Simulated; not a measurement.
## Several settings converged on CsH (Pm-3m, 2 atoms in the cell)

```
CELL_PARAMETERS angstrom
      3.79932     0.00000     0.00000
      0.00000     3.79932     0.00000
      0.00000     0.00000     3.79932
ATOMIC_POSITIONS crystal
  Cs 0.00000 0.00000 0.00000
  H  0.50000 0.50000 0.50000
```

Base method: LDA (PW92), default PAW files made with PBE (plane waves).

Base settings: basis.ecutwfc = 30.9 Ry; kpoints.mp_grid.grid = 7 7 7; hamiltonian.xc = lda; hamiltonian.pseudopotentials = {kind: paw} (the program's default PAW files); scf.occupations.method = fixed.

The count of work is k-points × plane waves × bands × iterations; it is no time. Core times come from one kind of shared machine, to one figure; runs under 30 s give none.

**Zone-centre phonons against the cutoff**

In this ladder: phonons.method = dfpt; phonons.dielectric = true; phonons.rigid_motions = translations.

The mesh stays at the base's, so the ladder's end is converged at best in this setting alone.

Frequencies are those of the unrelaxed cell, without the LO-TO term of polar crystals.

Only quantities that move along the ladder and can be compared are tabulated.

```tsv
basis.ecutwfc	highest zone-centre frequency (cm⁻¹)
15.4 Ry	306.8
18.4 Ry	295.6
21.7 Ry	294.4
26.1 Ry	297.1
30.9 Ry	295.8
37.1 Ry	295.9
46.3 Ry	295.9
```

Coarsest basis.ecutwfc that holds the highest zone-centre frequency within 2 cm⁻¹ of the last step, with all finer ones: 18.4 Ry; the step before is off by 11 cm⁻¹.

**The dielectric constant against the mesh**

In this ladder: dielectric = true; dielectric.field_mesh = kpoints.

Only quantities that move along the ladder and can be compared are tabulated.

| kpoints.mp_grid.grid | largest Born charge (mean of the diagonal) (e) | mean ε∞ |
|---|---|---|
| 3 3 3 | 1.166 | 3.793 |
| 4 4 4 | 1.179 | 3.821 |
| 5 5 5 | 1.163 | 3.873 |
| 6 6 6 | 1.165 | 3.871 |
| 7 7 7 | 1.164 | 3.882 |
| 8 8 8 | 1.164 | 3.881 |
| 10 10 10 | 1.164 | 3.883 |
| 13 13 13 | 1.164 | 3.884 |
| 16 16 16 | 1.164 | 3.884 |

Coarsest kpoints.mp_grid.grid that holds the largest Born charge (mean of the diagonal) within 0.01 e of the last step, with all finer ones: 5 5 5; the step before is off by 0.015 e.

Coarsest kpoints.mp_grid.grid that holds the mean ε∞ within 0.02 of the last step, with all finer ones: 5 5 5; the step before is off by 0.063.

**The size of the supercell around a displaced atom**

On CsH (Pm-3m, 2 atoms in the cell), and larger cells.

In this ladder: scf.occupations.method = fermi_dirac; scf.occupations.width = 0.0037 Ry.

Steps: 1 x 1 x 1 supercell, one Cs atom moved by 0.02 angstrom along z; 2 x 1 x 1 supercell, one Cs atom moved by 0.02 angstrom along z; and so on, with the mesh thinned in proportion. Up to 8 atoms the supercell is only one cell thick along z, so the atom moves together with its images along that direction; the force jumps once the cell is doubled there.

Only quantities that move along the ladder and can be compared are tabulated.

```csv
atoms,largest change of a force by the displacement (eV/Å),count of work / last,core time / last (rough)
2,0.0064,0.0098,–
4,0.0053,0.038,–
8,0.0041,0.076,–
16,0.0260,0.23,0.2
24,0.0260,0.51,0.4
36,0.0261,0.57,0.6
54,0.0274,1.0,1
```

Smallest size that holds the largest change of a force by the displacement within 0.005 eV/Å of the last step, with all finer ones: 16, at 0.23 of the last step's count of work and about 0.2 of the last step's time; the step before is off by 0.023 eV/Å.

This is the CsCl-type structure, a high-pressure phase of CsH; at ambient pressure CsH has the rocksalt structure.

On the base run: the starting cell comes from a database of computed structures (which also holds hypothetical and non-ambient phases and stackings), without a prior relaxation at this level. Its lattice was rescaled by up to half a per cent.

Keys are those of the program.
